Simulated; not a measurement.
Cell of Co-slab on cBN(111), H below, bare-slab (a run towards one local minimum of the spacing) (facing Co atop B, held by symmetry; layers strained to one cell; started ferromagnetic), atoms relaxed in a fixed cell:

```yaml
crystal:
  lattice:
    - [2.54673, 0.00000, 0.00000]
    - [-1.27336, 2.20553, 0.00000]
    - [0.00000, 0.00000, 32.01300]
  atoms:
    - { symbol: N, position: [0.33333, 0.66667, 0.31768] }
    - { symbol: B, position: [0.66667, 0.33333, 0.33405] }
    - { symbol: N, position: [0.66667, 0.33333, 0.38174] }
    - { symbol: B, position: [0.00000, 0.00000, 0.39910] }
    - { symbol: N, position: [0.00000, 0.00000, 0.44692] }
    - { symbol: B, position: [0.33333, 0.66667, 0.46390] }
    - { symbol: H, position: [0.33333, 0.66667, 0.28524] }
    - { symbol: Co, position: [0.33333, 0.66667, 0.52858], spin: 1.7 }
    - { symbol: Co, position: [0.66667, 0.33333, 0.58904], spin: 1.7 }
    - { symbol: Co, position: [0.33333, 0.66667, 0.65179], spin: 1.7 }
    - { symbol: Co, position: [0.66667, 0.33333, 0.71141], spin: 1.7 }
```

Computed with PBE+D3(BJ) (plane waves to 420 eV, PAW). Scalar-relativistic, without spin–orbit coupling. Its k-point mesh 18×18×1, Fermi–Dirac width 0.05 eV. A dipole correction is on.

Q: Give the plane-averaged electrostatic potential energy of an electron along the normal (the smooth PAW potential), about its mean over the cell, from 5 Å under the lowest atom to 5 Å over the highest.

A: (z (Å), V (eV)): (4.150, 6.08); (4.446, 6.07); (4.743, 6.07); (4.891, 6.07); (5.187, 6.06); (5.484, 6.04); (5.780, 6.01); (6.077, 5.97); (6.225, 5.94); (6.521, 5.86); (6.818, 5.73); (7.114, 5.54); (7.262, 5.41); (7.559, 5.07); (7.855, 4.59); (8.151, 3.91); (8.448, 2.92); (8.596, 2.27); (8.893, -0.33); (9.189, -2.16); (9.485, -1.17); (9.782, -6.84); (9.930, -10.76); (10.226, -17.26); (10.523, -18.53); (10.819, -13.41); (10.967, -10.00); (11.264, -2.94); (11.560, -0.83); (11.857, -6.40); (12.153, -13.34); (12.301, -15.89); (12.598, -16.75); (12.894, -11.94); (13.191, -5.18); (13.487, 0.36); (13.635, 0.51); (13.932, -4.95); (14.228, -12.07); (14.524, -16.12); (14.673, -15.67); (14.969, -10.50); (15.265, -3.35); (15.562, 2.82); (15.858, 4.22); (16.006, 3.32); (16.303, -3.33); (16.599, -12.17); (16.896, -16.36); (17.192, -13.46); (17.340, -9.82); (17.637, -1.56); (17.933, 1.43); (18.230, -3.84); (18.378, -8.16); (18.674, -15.09); (18.971, -15.92); (19.267, -10.08); (19.564, -1.56); (19.712, 1.28); (20.008, 1.30); (20.305, -5.69); (20.601, -13.74); (20.897, -16.54); (21.046, -15.26); (21.342, -8.38); (21.638, -0.53); (21.935, 0.56); (22.083, -2.22); (22.379, -10.54); (22.676, -16.06); (22.972, -14.85); (23.269, -7.60); (23.417, -3.07); (23.713, 3.47); (24.010, 5.83); (24.306, 6.90); (24.603, 7.40); (24.751, 7.54); (25.047, 7.71); (25.344, 7.79); (25.640, 7.82); (25.788, 7.84); (26.085, 7.85); (26.381, 7.85); (26.677, 7.86); (26.974, 7.86); (27.122, 7.86); (27.419, 7.86); (27.715, 7.86)
